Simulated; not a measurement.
Consider this model of amorphous Si$_{24}$O$_{48}$Cu$_{2}$.

```xyz
74
Lattice="10.3559 0.0000 0.0000 0.0000 10.3559 0.0000 0.0000 0.0000 10.3559" Properties=species:S:1:pos:R:3 pbc="T T T"
Si     4.3826     7.8999     9.0960
Si     3.0105     7.5618     3.3868
Si     2.0557     9.6503     8.3391
Si     4.1397     5.0126     2.3667
Si     8.7869     3.9326     8.6440
Si     9.1456     1.7883     5.9125
Si     9.6984     9.5609     7.0028
Si     6.3572     1.0943     5.7929
Si     1.0716     4.7818     7.5366
Si     7.2182     4.2813     2.7234
Si     3.3266     5.2411     9.7748
Si     5.1292     5.5590     7.4452
Si     3.5140     1.5225     9.6083
Si     8.4070     7.9453     4.7008
Si     0.2485     8.8661     3.0107
Si     9.1414     6.6373     7.2964
Si     6.9478     3.8037     5.7789
Si     1.0692     2.0529     0.7967
Si     9.1489     3.7767     1.4338
Si     2.9451     5.2250     5.1608
Si     0.5650    10.1129     0.5701
Si     5.5372    10.1211     0.5843
Si     6.4029     1.6489     8.8084
Si     5.6198     9.2764     3.7217
O      9.1441     4.0257    10.2148
O      8.4171     6.7087     5.8203
O      8.4018     3.2618     6.3356
O      3.9772     6.6185     2.4536
O      0.1192     1.9782     5.0919
O      5.7117     4.5823     2.1691
O      4.0780     0.4849     0.4020
O      2.6904     0.7967     8.3879
O      8.9811     9.1787     5.6110
O      2.3896     2.5211    10.2792
O      5.5040     0.1102     4.8441
O      1.7156     8.1042     2.5979
O      0.9653     9.4008     7.1500
O      3.4239     4.6096     0.9292
O      7.1277     4.4629     4.3232
O      9.4809     7.6974     3.5248
O      4.8609     2.2220     8.9953
O      9.9967     9.1214     1.4240
O      4.1196     8.6598     3.8741
O      6.6590     0.6652    10.1227
O      8.4395     5.5314     8.2793
O      4.5636     4.8086     8.7702
O      0.3276     3.2092     1.6953
O      7.8394     1.1344     5.1237
O      1.3441     9.2715     9.7582
O      9.3009     0.7631     7.2741
O     10.3052     1.1739    10.2538
O      1.8984     4.4260     6.1516
O     10.2844     3.6728     7.9446
O      7.8773     2.8775     2.0814
O      3.5205     6.8571     9.9690
O      6.4619     4.9025     6.8629
O      4.1455     5.6594     6.1839
O      8.5348     5.1534     2.1674
O      5.7937     2.6388     5.7252
O      7.4996     2.8615     8.7126
O      9.0620     8.2432     7.9669
O      3.3740     8.7018     8.1222
O      1.5669     0.6754     1.5777
O      5.4447     7.1188     8.0373
O      6.8770     8.2812     4.1570
O      5.4268     8.7212    10.0442
O      2.3970     6.6613     4.6234
O      1.9858     4.9682     8.8897
O      6.3811     0.7234     7.4181
O      0.3583     6.2386     7.2170
O      5.8587     9.7988     2.1531
O      3.4945     4.4162     3.7962
Cu     7.1549     8.0420     8.2241
Cu     0.4112     0.3748     4.1524
```

These are PBE, scalar-relativistic without spin-orbit coupling (plane waves to 420 eV, PAW) values and carry that method's errors.

Preparation: random packing, a CHGNet melt and quench, and a DFT relaxation. O atoms were pushed apart under 1.9 Å during the dynamics, to hinder bonds among them. The hot cell started wider than the set density and was brought back towards it in steps. It is the lowest in DFT energy of 2 quenches. It is a model cell: composition and starting density were chosen by hand, and all elements were melted together. No dispersion term was used. Its density started from a set value of 2.35 and ended at 2.35 g/cm³. The quench (nominally 320 K/ps over its main leg) was far faster than any real one, so the model tends to hold more defects than a real film. A cell of this size samples the disorder only roughly. The volume was held where the preparation left it, at a PBE pressure of -0.3 GPa (tension). Stress components on the final sampling reach 1.8 GPa.

Neighbours within Si-Si 2.60 Å, Si-O 1.92 Å, Si-Cu 2.67 Å, O-O 1.58 Å, O-Cu 2.38 Å, Cu-Cu 2.90 Å count as bonded. Two cations that share two anions don't count as bonded, nor two that share one unless they lie closer than Si-Si 2.38 Å, Si-Cu 2.60 Å, Cu-Cu 2.82 Å.

Question: Give the coordination numbers, mean bond lengths and angles.

Answer: 
The mean coordination of Si by anions is 3.96 (1 with 3, 23 with 4); 1 close contacts or bonds to cations besides, the mean coordination of O is 2.04 (46 with 2, 2 with 3) and the mean coordination of Cu by anions comes out as 1.50 (1 with 1, 1 with 2); 1 close contacts or bonds to cations besides. The mean Si-O bond is 1.649 Å (spread 0.031 Å, 95 counted). The mean O-Cu bond is 1.923 Å (spread 0.030 Å, 3 counted), the bond angle at Si is mean 109.4°, spread 6.7° and the bond angle at O is mean 129.6°, spread 18.8°.

Question: Counting all bonded neighbours, cations included, which atoms depart from the most common coordination of their element?

Answer: O61 has 3 (Si16 1.74 Å, Si7 1.75 Å, Cu73 1.93 Å); O64 has 3 (Si1 1.69 Å, Si12 1.70 Å, Cu73 1.95 Å). Si15 reaches the usual 4 only through its bond to Cu74: it has 3 O neighbours, where every other Si has 4.

Question: List the pairs of like atoms that count as bonded by the rules above.

Answer: There are none by these rules.

Question: What Bader charges do the atoms carry, from a run on the zone centre alone?

Answer: Means (range): Si +3.22 e (+2.22 to +3.28), O -1.63 e (-1.67 to -1.48), Cu +0.47 e (+0.24 to +0.70).
```csv
atom,charge (e)
Si1,+3.27
Si2,+3.28
Si3,+3.28
Si4,+3.27
Si5,+3.27
Si6,+3.22
Si7,+3.25
Si8,+3.27
Si9,+3.27
Si10,+3.25
Si11,+3.28
Si12,+3.28
Si13,+3.27
Si14,+3.27
Si15,+2.22
Si16,+3.24
Si17,+3.28
Si18,+3.24
Si19,+3.25
Si20,+3.27
Si21,+3.23
Si22,+3.28
Si23,+3.27
Si24,+3.28
O25,-1.65
O26,-1.63
O27,-1.64
O28,-1.65
O29,-1.48
O30,-1.64
O31,-1.64
O32,-1.64
O33,-1.67
O34,-1.63
O35,-1.64
O36,-1.64
O37,-1.64
O38,-1.63
O39,-1.65
O40,-1.63
O41,-1.63
O42,-1.63
O43,-1.64
O44,-1.63
O45,-1.63
O46,-1.64
O47,-1.63
O48,-1.65
O49,-1.65
O50,-1.63
O51,-1.62
O52,-1.62
O53,-1.62
O54,-1.61
O55,-1.64
O56,-1.64
O57,-1.66
O58,-1.61
O59,-1.64
O60,-1.64
O61,-1.55
O62,-1.64
O63,-1.63
O64,-1.58
O65,-1.64
O66,-1.64
O67,-1.64
O68,-1.64
O69,-1.64
O70,-1.64
O71,-1.63
O72,-1.63
Cu73,+0.70
Cu74,+0.24
```
